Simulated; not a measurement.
Ca₂ZnN₂ (I4/mmm, No. 139): smallest direct gap on the k points sampled by level of theory

No measured value is used here.

| level (code) | value (eV) | cell (Å³/atom) |
|---|---|---|
| PBEsol | (withheld) | 15.62 |
| r²SCAN | 1.37 | 15.95 |
| HSE06 | 2.01 | 15.62 |
| PBE0 | 2.70 | 15.62 |
| r²SCAN0 | 2.91 | 15.62 |

Fill in the missing entries.


- PBEsol, value (eV): 1.05

At these levels the smallest gap is indirect and lower: PBEsol 0.66, r²SCAN 1.01, HSE06 1.60, PBE0 2.30, r²SCAN0 2.49 eV. Computed values are for a static lattice.  Values are at the PBEsol cell; PBEsol at the level's own relaxed cell; r²SCAN at the level's own relaxed cell. Cutoffs and k meshes differ between the levels. The program's density-functional and Hartree–Fock values are scalar-relativistic unless marked +SOC, with PAW data made under PBE.
